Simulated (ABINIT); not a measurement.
**A self-consistent single point of AgCl (I4mm, 2 atoms in the cell) with ABINIT**

Computed with PBE, PAW (JTH v2.0 PBE PAW) (plane waves; ABINIT).

The input file:

```
# AgCl, JTH v2.0 PBE PAW
pp_dirpath "./"
pseudos "Ag.GGA_PBE-JTH.xml, Cl.GGA_PBE-JTH.xml"
acell 3*1.0
rprim
         0.0000000000    5.2177700459    5.2177700459
         5.2177700459    0.0000000000    5.2177700459
         5.2177700459    5.2177700459   -0.0000000000
natom 2
ntypat 2
znucl 47 17
typat 1 2
xred
         0.0090540000    0.0090540000    0.9909460000
         0.5000000000    0.5000000000    0.5000000000
ecut 707 eV
pawecutdg 1415 eV
pawxcdev 0
occopt 3
tsmear 0.02 eV
nband 14
kptopt 1
ngkpt 4 4 4
nshiftk 1
shiftk 0 0 0
nstep 60
tolvrs 1.0e-11
prtwf 0
prtden 0
enunit 1
```

Output, abridged:

```
 Symmetries : space group I4 m m (#107); Bravais tI (body-center tetrag.)

 -outvars: echo values of preprocessed input variables --------
            acell      1.0000000000E+00  1.0000000000E+00  1.0000000000E+00 Bohr
             ecut      2.59817731E+01 Hartree
           enunit           1
              ixc     -101130
         kptrlatt        4    0    0      0    4    0      0    0    4
          kptrlen      2.95161647E+01
            natom           2
            nband          14
            ngfft          36      36      36
          ngfftdg          48      48      48
             nkpt          13
            nstep          60
             nsym           8
           ntypat           2
           occopt           3
        pawecutdg      5.20002954E+01 Hartree
         pawxcdev           0
            rprim      0.0000000000E+00  5.2177700459E+00  5.2177700459E+00
                       5.2177700459E+00  0.0000000000E+00  5.2177700459E+00
                       5.2177700459E+00  5.2177700459E+00 -0.0000000000E+00
          spgroup         107
           tolvrs      1.00000000E-11
           tsmear      7.34986508E-04 Hartree
            typat      1  2
           useylm           1
             xred      9.0540000000E-03  9.0540000000E-03  9.9094600000E-01
                       5.0000000000E-01  5.0000000000E-01  5.0000000000E-01
            znucl       47.00000   17.00000

== DATASET  1 ==================================================================

 Real(R)+Recip(G) space primitive vectors, cartesian coordinates (Bohr,Bohr^-1):
 R(1)=  0.0000000  5.2177700  5.2177700  G(1)= -0.0958264  0.0958264  0.0958264
 R(2)=  5.2177700  0.0000000  5.2177700  G(2)=  0.0958264 -0.0958264  0.0958264
 R(3)=  5.2177700  5.2177700  0.0000000  G(3)=  0.0958264  0.0958264 -0.0958264
 Unit cell volume ucvol=  2.8410888E+02 bohr^3
 Angles (23,13,12)=  6.00000000E+01  6.00000000E+01  6.00000000E+01 degrees

 Coarse grid specifications (used for wave-functions):

 getcut: wavevector=  0.0000  0.0000  0.0000  ngfft=  36  36  36
         ecut(hartree)=     25.982   => boxcut(ratio)=   2.12619

 Fine grid specifications (used for densities):

 getcut: wavevector=  0.0000  0.0000  0.0000  ngfft=  48  48  48
         ecut(hartree)=     52.000   => boxcut(ratio)=   2.00389

   8.12577831E+02                                ecore*ucvol(ha*bohr**3)

_setup2: Arith. and geom. avg. npw (full set) are    1799.172    1799.151

--- !BeginCycle
solver: {iscf: 17, nstep: 60, nline: 4, wfoptalg: 10, }
tolerances: {tolvrs: 1.00E-11, }
...

     iter   Etot(hartree)      deltaE(h)  residm     nres2
 ETOT  1  -53.339084371075    -5.334E+01 1.103E-01 1.564E+00
 ETOT  2  -53.376007704973    -3.692E-02 9.903E-03 5.340E-01
 ETOT  3  -53.375092138138     9.156E-04 5.375E-04 7.732E-02
 ETOT  4  -53.375053536377     3.860E-05 2.062E-04 4.254E-03
 ETOT  5  -53.375067688156    -1.415E-05 4.952E-05 2.104E-04
 ETOT  6  -53.375068844809    -1.157E-06 2.216E-05 9.769E-06
 ETOT  7  -53.375068914823    -7.001E-08 2.691E-05 1.392E-06
 ETOT  8  -53.375068938504    -2.368E-08 1.305E-05 1.062E-07
 ETOT  9  -53.375068939471    -9.662E-10 1.470E-05 1.974E-08
 ETOT 10  -53.375068939475    -3.951E-12 7.316E-06 6.709E-10
 ETOT 11  -53.375068939473     1.869E-12 8.025E-06 5.087E-11
 ETOT 12  -53.375068939472     7.390E-13 4.056E-06 4.098E-12

 At SCF step   12       nres2   =  4.10E-12 < tolvrs=  1.00E-11 =>converged.

 Cartesian components of stress tensor (hartree/bohr^3)
  sigma(1 1)= -8.42032526E-05  sigma(3 2)=  0.00000000E+00
  sigma(2 2)= -8.42032526E-05  sigma(3 1)=  0.00000000E+00
  sigma(3 3)= -8.86288649E-05  sigma(2 1)=  0.00000000E+00

 ----iterations are completed or convergence reached----

 reduced coordinates (array xred) for    2 atoms
       0.009054000000      0.009054000000      0.990946000000
       0.500000000000      0.500000000000      0.500000000000
 cartesian forces (eV/Angstrom) at end:
    1     -0.00000000000000     0.00000000000000    -0.06391552065266
    2      0.00000000000000    -0.00000000000000     0.06391552065266
 frms,max,avg= 3.6901643E-02 6.3915521E-02   0.000E+00  0.000E+00  3.737E-06 e/A
 length scales=  1.000000000000  1.000000000000  1.000000000000 bohr
              =  0.529177208590  0.529177208590  0.529177208590 angstroms
 Fermi (or HOMO) energy (eV) =   2.93326   Average Vxc (eV)= -10.16986
 Eigenvalues (   eV  ) for nkpt=  13  k points:
 kpt#   1, nband= 14, wtk=  0.01563, kpt=  0.0000  0.0000  0.0000 (reduced coord)
 -12.76944   -0.14660   -0.09675   -0.09675   -0.03698    0.00630    0.16004    0.16004
   0.25128    3.36312   13.14062   13.14062   13.14162   14.93429
 prteigrs : prtvol=0 or 1, do not print more k-points.

--- !EnergyTerms
comment             : Components of total free energy in Hartree
kinetic             :  1.67847491628295E+01
hartree             :  1.06598732996154E+01
xc                  : -1.68253608912423E+01
Ewald energy        : -4.53804756669654E+01
psp_core            :  2.86009308682340E+00
local_psp           : -2.95845722843246E+01
spherical_terms     :  8.11062384617244E+00
internal            : -5.33750694470915E+01
'-kT*entropy'       : -5.03480782613651E-13
total_energy        : -5.33750694470920E+01
total_energy_eV     : -1.45240950327898E+03
...

-Cartesian components of stress tensor (GPa)         [Pressure=  2.5207E+00 GPa]
- sigma(1 1)= -2.47734480E+00  sigma(3 2)=  0.00000000E+00
- sigma(2 2)= -2.47734480E+00  sigma(3 1)=  0.00000000E+00
- sigma(3 3)= -2.60755079E+00  sigma(2 1)=  0.00000000E+00

 Calculation completed.
```

The run converged in 12 iterations.

The starting cell has typed, rounded lattice constants, without a prior relaxation at this level. Its lattice was rescaled by up to half a per cent. One atom was moved a little off its site on purpose.
